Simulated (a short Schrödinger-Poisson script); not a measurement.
From a short Schrödinger-Poisson script (our own, NumPy): one-band effective-mass equation with BenDaniel-Duke matching, electrons, heavy and light holes apart, hard walls at the outer ends, one valence edge for both holes (no strain splitting), no charge, excitons, band mixing or non-parabolicity; under a field the levels are quasi-bound states of a box, listed while three quarters of their weight lies within 4 nm of the wells.

System: single In0.25Ga0.75N/GaN quantum well.

From the first side: 12 nm GaN; 1 nm In0.25Ga0.75N, built-in field 3100 kV/cm; 12 nm GaN.

The device is made up for the run: typed textbook-type constants, with dimensions and the other settings drawn at random. In0.25Ga0.75N: direct gap (eV) 2.493, conduction-band edge (eV) 0, electron mass (mₑ) 0.1675, heavy-hole mass 1.7, light-hole mass 0.3. GaN: direct gap (eV) 3.43, conduction-band edge (eV) 0.656, electron mass (mₑ) 0.2, heavy-hole mass 1.9, light-hole mass 0.33.

The valence-band edge of each layer lies one gap below its conduction-band edge. The electron's potential energy rises along the stack by the applied field and, inside the well alone, by the built-in field (unscreened; none in the barriers). Mesh 0.03 nm at interfaces.

Q: Give the shift of e1-hh1 at 210 kV/cm (meV); the squared e1-hh1 overlap at zero applied field; the e1-hh1 transition at zero applied field (eV).

A: shift of e1-hh1 at 210 kV/cm (meV): -13.8; squared e1-hh1 overlap at zero applied field: 0.63; e1-hh1 transition at zero applied field (eV): 2.905. Excitons, screening of the built-in field, fields in the barriers and alloy fluctuations are left out, and strain enters only through the typed gaps and offsets, so measured lines lie elsewhere.
